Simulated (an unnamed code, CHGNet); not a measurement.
For GePd2 (P-62m, No. 189; structure not from a measured cell), the machine-learned potential CHGNet 0.3.0 (trained on PBE and PBE+U data) gives:

| Item | Result |
|---|---|
| equilibrium lattice constant a | 6.638 Å |
| lattice parameter c | 3.688 Å |

Q: What does r²SCAN+rVV10 (plane waves, PAW; the unnamed code) give for the same quantities?

A: 
- lattice constant a: 6.677 Å (increases by 0.6 %)
- lattice parameter c: 3.462 Å (decreases by 6.1 %)

Changes are worked out from the printed values.

Unless a cell is named, each level is at its own relaxed cell (CHGNet 0.3.0 15.64, r²SCAN+rVV10 14.85 Å³/atom).

Caveats: the relaxation could not lower the start's symmetry, so the cell can be a saddle point above a distorted one (CHGNet 0.3.0, r²SCAN+rVV10). The unnamed code's density-functional and Hartree–Fock values are scalar-relativistic unless marked +SOC, with PAW data made under PBE.
